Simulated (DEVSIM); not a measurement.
System: abrupt In0.49Ga0.51P p-n junction, at 300 K.

```csv
layer (left to right),material,thickness (μm),Nd (cm⁻³),Na (cm⁻³),τn (s),τp (s)
1,In0.49Ga0.51P,0.610,-,1.6e17,1.2e-9,1.2e-9
2,In0.49Ga0.51P,84.0,1.3e16,-,1.2e-9,1.2e-9
```

Left contact: ohmic. Right contact: ohmic. Voltage is applied to the left contact. Recombination: SRH at mid-gap, radiative. Mobility is constant in doping.

This is a model device: material constants are rounded textbook-type values typed into the input, and sizes, dopings and lifetimes were drawn at random. Values at 300 K.

```
parameter      In0.49Ga0.51P
-------------  -------------
gap (eV)                1.89
affinity (eV)              4
permittivity            11.8
Nc (cm⁻³)               9e17
Nv (cm⁻³)             1.3e19
μn (cm²/Vs)             1500
μp (cm²/Vs)               80
B (cm³/s)              1e-10
```

Simulated with DEVSIM: 1D drift-diffusion, Boltzmann statistics, complete ionisation; no tunnelling, impact ionisation, image-force lowering or self-heating.

The minority lifetime in layer 1 was swept, all else fixed.

```tsv
minority lifetime in layer 1 (s)	dark forward voltage at 100 A/cm² (V)	dark forward voltage at 1 A/cm² (V)
3.6e-11	1.846	1.450
1.2e-10	1.852	1.456
3.6e-10	1.855	1.458
1.2e-9	1.856	1.459
3.6e-9	1.856	1.459
1.2e-8	1.856	1.459
3.6e-8	1.856	1.459
```

From the first row to the last the dark forward voltage at 100 A/cm² goes from 1.846 to 1.856. From the first row to the last the dark forward voltage at 1 A/cm² goes from 1.450 to 1.459.
